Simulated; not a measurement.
Band-edge transport in semiconductors and insulators: Si (P6_3/mmc) under several functionals (unnamed code without spin-orbit coupling). The PBE cell:

```
CELL_PARAMETERS angstrom
      3.85165     0.00000     0.00000
     -1.92582     3.33562     0.00000
      0.00000     0.00000     6.36415
ATOMIC_POSITIONS crystal
  Si 0.33333 0.66667 0.06291
  Si 0.66667 0.33333 0.93709
  Si 0.66667 0.33333 0.56291
  Si 0.33333 0.66667 0.43709
```

```json
[
 {"Functional": "PBE", "cell relaxed with": "PBE", "volume (Å³/atom)": "20.44", "band gap": "0.45 eV", "electron conductivity mass": "0.29 mₑ", "hole conductivity mass": "0.43 mₑ", "Seebeck coefficient, n-type 1e19 cm⁻³": "-310 μV/K"},
 {"Functional": "PBEsol", "cell relaxed with": "PBEsol", "volume (Å³/atom)": "20.03", "band gap": "0.30 eV", "electron conductivity mass": "0.28 mₑ", "hole conductivity mass": "0.42 mₑ", "Seebeck coefficient, n-type 1e19 cm⁻³": "-305 μV/K"},
 {"Functional": "r2SCAN", "cell relaxed with": "PBEsol", "volume (Å³/atom)": "20.03", "band gap": "0.59 eV", "electron conductivity mass": "0.28 mₑ", "hole conductivity mass": "0.40 mₑ", "Seebeck coefficient, n-type 1e19 cm⁻³": "-304 μV/K"},
 {"Functional": "HSE06", "cell relaxed with": "PBEsol", "volume (Å³/atom)": "20.03", "band gap": "[?]", "electron conductivity mass": "[?]", "hole conductivity mass": "[?]", "Seebeck coefficient, n-type 1e19 cm⁻³": "[?]"}
]
```

Question: Given the cheaper levels, estimate the HSE06 row.

Answer: 
- HSE06, band gap: 0.96 eV
- HSE06, electron conductivity mass: 0.27 mₑ
- HSE06, hole conductivity mass: 0.40 mₑ
- HSE06, Seebeck coefficient, n-type 1e19 cm⁻³: -301 μV/K

For the band gap, PBE gives 0.45 eV and HSE06 0.96 eV: PBE lies 53 % below.

The PBE and HSE06 rows stand on cells whose volumes differ by 2.0 %, so the difference holds the effect of the cell as well as that of the functional.

Masses are for dilute carriers at 300 K, harmonic means over directions unless an axis is named. Seebeck coefficients are for the stated density at 300 K, with one relaxation time for all states and whether or not that doping can be reached. Spin-orbit coupling is left out.

Si (P6_3/mmc) is not the form stable at room temperature and pressure; it is a metastable, high-pressure, high- or low-temperature or hypothetical form.
